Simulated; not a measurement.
A run: SiO2 with a change (uniaxial strain ε_xx = +4.83 %); PBEsol/PAW, scalar-relativistic without spin-orbit coupling.

Input:

Input:
```yaml
crystal:
  lattice:
    - [5.2731816361, 0, 0]
    - [0, 5.0302219175, 0]
    - [0, 0, 7.012752441]
  atoms:
    - { symbol: Si, position: [0.2022426469, 0.2022426469, 0] }
    - { symbol: Si, position: [0.2977573531, 0.7022426469, 0.75] }
    - { symbol: Si, position: [0.7977573531, 0.7977573531, 0.5] }
    - { symbol: Si, position: [0.7022426469, 0.2977573531, 0.25] }
    - { symbol: O, position: [0.6012456822, 0.7397118797, 0.6779972537] }
    - { symbol: O, position: [0.7602881203, 0.1012456822, 0.4279972537] }
    - { symbol: O, position: [0.3987543178, 0.2602881203, 0.1779972537] }
    - { symbol: O, position: [0.2397118797, 0.8987543178, 0.9279972537] }
    - { symbol: O, position: [0.1012456822, 0.7602881203, 0.5720027463] }
    - { symbol: O, position: [0.2602881203, 0.3987543178, 0.8220027463] }
    - { symbol: O, position: [0.8987543178, 0.2397118797, 0.0720027463] }
    - { symbol: O, position: [0.7397118797, 0.6012456822, 0.3220027463] }
basis: { ecutwfc: 420, ecutrho_ratio: 4, xc_grid: 2, fft_grid_basis: typed }
kpoints: { mp_grid: { grid: [5, 5, 4] } }
hamiltonian:
  xc: pbesol
  dispersion: none
  pseudopotentials: { kind: paw }
scf: { occupations: { method: fermi_dirac, width: 0.05 }, convergence: { dr2_threshold: 0.0000000012 } }
relax: { f_tol: 0.005, max_steps: 50 }
output: { forces: true, stress: true }
checkpoint: { write: state.ck, write_every: 1000 }
```

Output (explanatory and most iteration lines left out):

```
Relaxation: its limit of steps is 50 (relax.max_steps)
Pseudopotential: Si, paw, valence charge 4
Pseudopotential: O, paw, valence charge 6
Crystal: 12 atoms, lattice volume = 186.015 Å³
Basis set: ecut = 420 eV, 3643 PW (Γ), exchange–correlation on 72×72×96 points (8 copies of the dense FFT grid, shifted against one another)
Bands: 44, of which v1, the nominal top of the filled ones, is band 32 counted from 1 (31 counted from 0)
Symmetry: 4 space group operations
Space group: P212121 (ITA 19), of the structure as read, at distance tolerance 5.7e-5 Å
k-points: 27 of 100 (time reversal used)
Functional: x = pbesol(κ = 0.804, μ = 0.12345679012345678), c = pbesol(β = 0.046)
SCF iter   1: F=—  HF=-6986.088058 eV  |F-HF|=—  |Δ(HF+E_count)|=         —  Δρ=1.06e-2  dr2=1.58e-1  ethr=1.77e-3  ⟨swp⟩=6.8  Hψ=6214  notcnv=0  defer=56
SCF iter   2: F=—  HF=-6986.045797 eV  |F-HF|=—  |Δ(HF+E_count)|=   4.23e-2  Δρ=1.61e-3  dr2=1.72e-3  ethr=2.47e-4  ⟨swp⟩=2.4  Hψ=2230  notcnv=0  defer=153
SCF 1 converged in 8 iterations: F = -6986.046923 eV  dr2 = 3.05e-10
relax step   1: F+E_penalty+E_count = -6986.04692305 eV  Δ(F+E_penalty+E_count) = +0.000e0 eV  max|allowed force component| = 1.087e0 eV/Å  Δτ_max = 0.0000 Å  (8 SCF iters, accepted)
Crystal: 12 atoms, lattice volume = 186.015 Å³
SCF iter   1: F=—  HF=-6986.224382 eV  |F-HF|=—  |Δ(HF+E_count)|=         —  Δρ=7.25e-3  dr2=5.61e-2  ethr=8.66e-5  ⟨swp⟩=1.5  Hψ=4639  notcnv=0  defer=139
SCF iter   2: F=—  HF=-6986.211145 eV  |F-HF|=—  |Δ(HF+E_count)|=   1.32e-2  Δρ=3.57e-3  dr2=1.39e-2  ethr=8.66e-5  ⟨swp⟩=2.7  Hψ=1806  notcnv=0  defer=139
SCF 2 converged in 9 iterations: F = -6986.208195 eV  dr2 = 7.66e-11
relax step   2: F+E_penalty+E_count = -6986.20819476 eV  Δ(F+E_penalty+E_count) = -1.613e-1 eV  max|allowed force component| = 6.750e-1 eV/Å  Δτ_max = 0.0533 Å  (9 SCF iters, accepted)
Crystal: 12 atoms, lattice volume = 186.015 Å³
SCF iter   1: F=—  HF=-6986.385883 eV  |F-HF|=—  |Δ(HF+E_count)|=         —  Δρ=1.21e-2  dr2=1.63e-1  ethr=2.64e-3  ⟨swp⟩=4.6  Hψ=3484  notcnv=0  defer=139
SCF iter   2: F=—  HF=-6986.344781 eV  |F-HF|=—  |Δ(HF+E_count)|=   4.11e-2  Δρ=5.87e-3  dr2=4.07e-2  ethr=2.55e-4  ⟨swp⟩=2.9  Hψ=2240  notcnv=0  defer=138
SCF 3 converged in 10 iterations: F = -6986.334619 eV  dr2 = 4.64e-11
relax step   3: F+E_penalty+E_count = -6986.33461894 eV  Δ(F+E_penalty+E_count) = -1.264e-1 eV  max|allowed force component| = 2.769e-1 eV/Å  Δτ_max = 0.0970 Å  (10 SCF iters, accepted)
Crystal: 12 atoms, lattice volume = 186.015 Å³
SCF iter   1: F=—  HF=-6986.522031 eV  |F-HF|=—  |Δ(HF+E_count)|=         —  Δρ=1.74e-2  dr2=3.85e-1  ethr=5.97e-4  ⟨swp⟩=1.0  Hψ=5667  notcnv=0  defer=132
SCF iter   2: F=—  HF=-6986.418747 eV  |F-HF|=—  |Δ(HF+E_count)|=   1.03e-1  Δρ=8.97e-3  dr2=9.51e-2  ethr=5.97e-4  ⟨swp⟩=2.8  Hψ=1900  notcnv=0  defer=132
SCF 4 converged in 9 iterations: F = -6986.393453 eV  dr2 = 2.34e-10
relax step   4: F+E_penalty+E_count = -6986.39345347 eV  Δ(F+E_penalty+E_count) = -5.883e-2 eV  max|allowed force component| = 2.605e-1 eV/Å  Δτ_max = 0.1695 Å  (9 SCF iters, accepted)
Crystal: 12 atoms, lattice volume = 186.015 Å³
SCF iter   1: F=—  HF=-6986.396538 eV  |F-HF|=—  |Δ(HF+E_count)|=         —  Δρ=1.06e-3  dr2=1.28e-3  ethr=1.70e-5  ⟨swp⟩=2.9  Hψ=2780  notcnv=0  defer=133
SCF iter   2: F=—  HF=-6986.396273 eV  |F-HF|=—  |Δ(HF+E_count)|=   2.66e-4  Δρ=5.16e-4  dr2=3.50e-4  ethr=2.00e-6  ⟨swp⟩=2.0  Hψ=2080  notcnv=0  defer=133
SCF 5 converged in 8 iterations: F = -6986.396407 eV  dr2 = 2.22e-10
relax step   5: F+E_penalty+E_count = -6986.39640681 eV  Δ(F+E_penalty+E_count) = -2.953e-3 eV  max|allowed force component| = 1.218e-2 eV/Å  Δτ_max = 0.0075 Å  (8 SCF iters, accepted)
Crystal: 12 atoms, lattice volume = 186.015 Å³
[...]
Internal energy: -6986.396622 eV  (E = F + TS)
E sigma→0 (E₀):  -6986.396622 eV
Fermi energy:    3.538846 eV
--- Forces (eV/Å), atoms counted from 1 ---
  atom   1  Si     0.00032169     0.00023570     0.00018840
  atom   2  Si    -0.00032169     0.00023570    -0.00018840
  atom   3  Si    -0.00032169    -0.00023570     0.00018840
  atom   4  Si     0.00032169    -0.00023570    -0.00018840
  atom   5  O      0.00064488     0.00031792    -0.00071289
  atom   6  O      0.00005899     0.00051066    -0.00017252
  atom   7  O     -0.00064488    -0.00031792    -0.00071289
  atom   8  O     -0.00005899    -0.00051066    -0.00017252
  atom   9  O      0.00064488    -0.00031792     0.00071289
  atom  10  O      0.00005899    -0.00051066     0.00017252
  atom  11  O     -0.00064488     0.00031792     0.00071289
  atom  12  O     -0.00005899     0.00051066     0.00017252
--- Stress (GPa, compression-positive) ---
       -2.481560       0.000000       0.000000
        0.000000      -0.098033       0.000000
        0.000000       0.000000       0.377430
  P = ⅓ Tr σ = -0.7341 GPa (-7.341 kbar)
--- Relaxed structure (9 steps of the walk, 9 accepted, 0 SCFs on fresh bases) ---
  atoms:
    - { symbol: Si, position: [0.22495364817202704, 0.20044122364312947, 0.0016814501553519367] }
    - { symbol: Si, position: [0.27504635182797293, 0.7004412236431296, 0.748318549844648] }
    - { symbol: Si, position: [0.775046351827973, 0.7995587763568702, 0.5016814501553518] }
    - { symbol: Si, position: [0.7249536481720269, 0.2995587763568705, 0.24831854984464805] }
    - { symbol: O, position: [0.5525075524170104, 0.7449590576038683, 0.6552977535748294] }
    - { symbol: O, position: [0.7567632912597688, 0.10554554492833966, 0.43109492562511764] }
    - { symbol: O, position: [0.44749244758298956, 0.2550409423961316, 0.15529775357482944] }
    - { symbol: O, position: [0.24323670874023154, 0.8944544550716603, 0.9310949256251175] }
    - { symbol: O, position: [0.05250755241701048, 0.7550409423961317, 0.5947022464251704] }
    - { symbol: O, position: [0.25676329125976843, 0.39445445507166027, 0.8189050743748822] }
    - { symbol: O, position: [0.9474924475829896, 0.24495905760386838, 0.09470224642517051] }
    - { symbol: O, position: [0.7432367087402314, 0.6055455449283396, 0.3189050743748823] }
```

Stability against distortions was not tested. Under uniaxial strain ε_xx = +4.83 % O atoms moved by up to about 0.3 Å: the corner-sharing SiO4 tetrahedra of this framework (α-cristobalite) turned, while the Si–O bonds stayed near 1.62 Å. The cell was made from SiO2 (space group P4_32_12, No. 96) by this change: uniaxial strain ε_xx = +4.83 %.
